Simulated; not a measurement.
Start of a relaxation of Ni-slab on Al2O3(0001)-slab (a run towards one local minimum of the spacing) (the planes next to the gap being Al below and Ni above; layers strained to one cell; started ferromagnetic):

```
CELL_PARAMETERS angstrom
      4.87103     0.00000     0.00000
     -2.43552     4.21844     0.00000
      0.00000     0.00000    34.48900
ATOMIC_POSITIONS crystal
  Al 0.00000 0.00000 0.32438
  Al 0.66667 0.33333 0.26095
  Al 0.33333 0.66667 0.31007
  Al 0.66667 0.33333 0.37350
  O  0.69380 0.00000 0.28551
  O  0.30620 0.30620 0.28551
  O  0.63953 0.66667 0.34894
  O  0.33333 0.97286 0.34894
  O  0.02714 0.36047 0.34894
  O  0.00000 0.69380 0.28551
  Al 0.66667 0.33333 0.45123
  Al 0.33333 0.66667 0.38781
  Al 0.00000 0.00000 0.43692
  Al 0.33333 0.66667 0.50035
  O  0.36047 0.33333 0.41237
  O  0.97286 0.63953 0.41237
  O  0.30620 0.00000 0.47579
  O  0.00000 0.30620 0.47579
  O  0.69380 0.69380 0.47579
  O  0.66667 0.02714 0.41237
  Ni 0.33333 0.16667 0.56428
  Ni 0.33333 0.66667 0.56428
  Ni 0.83333 0.16667 0.56428
  Ni 0.83333 0.66667 0.56428
  Ni 0.50000 0.50000 0.62254
  Ni 0.50000 0.00000 0.62254
  Ni 0.00000 0.50000 0.62254
  Ni 0.00000 0.00000 0.62254
  Ni 0.66667 0.33333 0.68080
  Ni 0.66667 0.83333 0.68080
  Ni 0.16667 0.33333 0.68080
  Ni 0.16667 0.83333 0.68080
  Ni 0.33333 0.16667 0.73905
  Ni 0.33333 0.66667 0.73905
  Ni 0.83333 0.16667 0.73905
  Ni 0.83333 0.66667 0.73905
```
Starting moments (μB, in the order of the record's atoms Al Al Al Al O O O O O O Al Al Al Al O O O O O O Ni Ni Ni Ni Ni Ni Ni Ni Ni Ni Ni Ni Ni Ni Ni Ni): 0.0 0.0 0.0 0.0 0.0 0.0 0.0 0.0 0.0 0.0 0.0 0.0 0.0 0.0 0.0 0.0 0.0 0.0 0.0 0.0 0.7 0.7 0.7 0.7 0.7 0.7 0.7 0.7 0.7 0.7 0.7 0.7 0.7 0.7 0.7 0.7.

Computed with PBE+D3(BJ) (plane waves to 420 eV, PAW). No spin–orbit coupling. Its k-point mesh 8×8×1, Fermi–Dirac width 0.05 eV. A dipole correction is on.

Held fixed: the whole cell; x and y of atoms 29, 30, 31, 32, 33, 34, 35, 36 are held; free forces relaxed under 0.02 eV/Å.

Task: What does it relax into, and how much energy is released?

Result: The energy falls by 4.541 eV, and the end has space group P3, which the start had and the run cannot lower; the largest move of an atom within the cell is 1.129 Å (Al2).

```
CELL_PARAMETERS angstrom
      4.87103     0.00000     0.00000
     -2.43552     4.21844     0.00000
      0.00000     0.00000    34.48900
ATOMIC_POSITIONS crystal
  Al 0.00000 0.00000 0.32783
  Al 0.66667 0.33333 0.29370
  Al 0.33333 0.66667 0.31940
  Al 0.66667 0.33333 0.38245
  O  0.67703 0.98707 0.29509
  O  0.31004 0.32297 0.29509
  O  0.64265 0.66356 0.35702
  O  0.33644 0.97909 0.35702
  O  0.02091 0.35735 0.35702
  O  0.01293 0.68996 0.29509
  Al 0.66667 0.33333 0.45714
  Al 0.33333 0.66667 0.39550
  Al 0.00000 0.00000 0.44846
  Al 0.33333 0.66667 0.49508
  O  0.35740 0.33413 0.42050
  O  0.97674 0.64260 0.42050
  O  0.32370 0.01553 0.48246
  O  0.98447 0.30817 0.48246
  O  0.69183 0.67630 0.48246
  O  0.66587 0.02326 0.42050
  Ni 0.33353 0.15605 0.54977
  Ni 0.33333 0.66667 0.56046
  Ni 0.84395 0.17748 0.54977
  Ni 0.82252 0.66647 0.54977
  Ni 0.50217 0.49438 0.61265
  Ni 0.50562 0.00779 0.61265
  Ni 0.99221 0.49783 0.61265
  Ni 0.00000 0.00000 0.60928
  Ni 0.66667 0.33333 0.67166
  Ni 0.66667 0.83333 0.67008
  Ni 0.16667 0.33333 0.67008
  Ni 0.16667 0.83333 0.67008
  Ni 0.33333 0.16667 0.72914
  Ni 0.33333 0.66667 0.72861
  Ni 0.83333 0.16667 0.72914
  Ni 0.83333 0.66667 0.72914
```
Starting moments (μB, in the order of the record's atoms Al Al Al Al O O O O O O Al Al Al Al O O O O O O Ni Ni Ni Ni Ni Ni Ni Ni Ni Ni Ni Ni Ni Ni Ni Ni): 0.0 0.0 0.0 0.0 0.0 0.0 0.0 0.0 0.0 0.0 0.0 0.0 0.0 0.0 0.0 0.0 0.0 0.0 0.0 0.0 0.7 0.7 0.7 0.7 0.7 0.7 0.7 0.7 0.7 0.7 0.7 0.7 0.7 0.7 0.7 0.7.
